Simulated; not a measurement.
The work function (top / bottom face where they differ) in a series of structures.

Cell A: a slab of Al (fcc, Fm-3m) cut along (111), 40 atoms, hexagonal cell of 8.57 Å (63.6 Å²), symmetry P3 within 0.02 Å, 10.0 Å thick under 16 Å of vacuum, in-plane vectors held at the crystal's; planes from bottom to top: Al9 × 3 | Al8 | Al | CH3; added, foreign or displaced atoms, above the top plane: CH3 bound through C to 1 Al at 2.01 Å; spin state with PBE: run without spin, k-point mesh 5×5×1.
```xyz
40
Lattice="8.5725 0.0000 0.0000 4.2862 7.4240 0.0000 0.0000 0.0000 25.4640" Properties=species:S:1:pos:R:3 pbc="T T T"
Al     0.0000     0.0000     8.0083
Al     2.8639     0.0068     7.9644
Al     5.7087     0.0068     7.9644
Al     1.4378     2.4767     7.9644
Al     4.2862     2.4747     7.9119
Al     7.1346     2.4768     7.9644
Al     2.8602     4.9404     7.9644
Al     5.7123     4.9405     7.9644
Al     8.5725     4.9493     7.9969
Al     1.4429     0.8331    10.3165
Al     4.2863     0.8363    10.2821
Al     7.1295     0.8331    10.3165
Al     2.8674     3.2938    10.2821
Al     5.7051     3.2939    10.2821
Al     8.5724     3.2917    10.3056
Al     4.2863     5.7578    10.3165
Al     7.1370     5.7782    10.3056
Al    10.0080     5.7781    10.3056
Al     8.5726     1.6390    12.5919
Al     2.8886     1.6677    12.6064
Al     5.6839     1.6677    12.6064
Al    10.0072     4.1210    12.5724
Al     4.2863     4.0885    12.6064
Al     7.1378     4.1210    12.5724
Al    11.4393     6.6046    12.5919
Al     5.7056     6.6045    12.5919
Al     8.5725     6.6060    12.5724
Al     0.0000     0.0000    14.9252
Al     2.8625    -0.0012    14.8953
Al     5.7096    -0.0008    14.8957
Al     1.4308     2.4797    14.8957
Al     4.2862     2.4747    15.4676
Al     7.1423     2.4796    14.8953
Al     2.8540     4.9456    14.8953
Al     5.7184     4.9451    14.8957
Al     8.5725     4.9493    14.8962
C      4.2862     2.4747    17.4811
H      5.1882     1.9781    17.8684
H      4.2653     3.5041    17.8684
H      3.4052     1.9418    17.8684
```

Cell B: a slab of Al (fcc, Fm-3m) cut along (111), 40 atoms, hexagonal cell of 8.57 Å (63.6 Å²), symmetry P3 within 0.02 Å, 9.3 Å thick under 16 Å of vacuum, in-plane vectors held at the crystal's; planes from bottom to top: Al9 × 4 | CH3; added, foreign or displaced atoms, above the top plane: CH3 in a threefold hollow, its C 2.50 Å from each of 3 Al; spin state with PBE: run without spin, k-point mesh 5×5×1.
```
CELL_PARAMETERS angstrom
      8.57249     0.00000     0.00000
      4.28625     7.42399     0.00000
      0.00000     0.00000    25.01498
ATOMIC_POSITIONS crystal
  Al 0.99959 0.99960 0.31969
  Al 0.33414 0.99959 0.31969
  Al 0.66609 0.00117 0.31885
  Al 0.99960 0.33414 0.31969
  Al 0.33408 0.33404 0.31803
  Al 0.66521 0.33408 0.31803
  Al 0.00117 0.66608 0.31885
  Al 0.33404 0.66521 0.31803
  Al 0.66608 0.66609 0.31885
  Al 0.11111 0.11111 0.41388
  Al 0.44530 0.11251 0.41247
  Al 0.77555 0.11251 0.41246
  Al 0.11251 0.44528 0.41246
  Al 0.44444 0.44444 0.41261
  Al 0.77552 0.44530 0.41247
  Al 0.11251 0.77552 0.41247
  Al 0.44528 0.77555 0.41246
  Al 0.77778 0.77778 0.41356
  Al 0.88795 0.22269 0.50410
  Al 0.22269 0.22269 0.50410
  Al 0.55408 0.22520 0.50497
  Al 0.88932 0.55467 0.50485
  Al 0.22520 0.55406 0.50497
  Al 0.55406 0.55408 0.50497
  Al 0.88934 0.88932 0.50485
  Al 0.22269 0.88795 0.50410
  Al 0.55467 0.88934 0.50485
  Al 0.00076 0.00057 0.59865
  Al 0.33200 0.00076 0.59865
  Al 0.66650 0.00047 0.59718
  Al 0.00057 0.33200 0.59865
  Al 0.33321 0.33315 0.59858
  Al 0.66697 0.33321 0.59858
  Al 0.00047 0.66636 0.59718
  Al 0.33315 0.66697 0.59858
  Al 0.66636 0.66650 0.59718
  C  0.44444 0.44444 0.67352
  H  0.58140 0.37884 0.69088
  H  0.37309 0.58140 0.69088
  H  0.37884 0.37309 0.69088
```

Computed with an electronic-structure code (plane waves, PAW), the program's default PAW set, cutoff 420 eV, 500 eV for r2SCAN. The structures are at rest with PBE, within the held lattices; other levels are single points on them. Neutral cells; Fermi-Dirac smearing of at most 0.10 eV in the solids, energies taken to zero width. The lattices are those relaxed with PBE, so at other levels the solids can be strained, which adds to the spread. Larger cells are relaxed from a start prepared with the learned potential CHGNet, on a coarser mesh till forces fall under 0.03 eV/Å, which some starts already meet. The structures are the rest points that the relaxations reached, not proven lowest. Values are for these cell sizes. A dispersion term ran beside these levels; it doesn't touch the electrons. Vacuum level less Fermi level; the slabs are metallic.

Predict the work function (top / bottom face where they differ) (eV) of each cell with r2SCAN.


| system | r2SCAN |
|---|---|
| A | 4.20 / 4.02 |
| B | 3.64 / 4.07 |

With r2SCAN the top face's value of A exceeds that of B by 0.56 eV.

How do the other levels compare?


| system | PBE |
|---|---|
| A | 4.14 / 3.98 |
| B | 3.64 / 4.03 |

With PBE the top face's value of A exceeds that of B by 0.5 eV.

The program is a code for electronic structure.
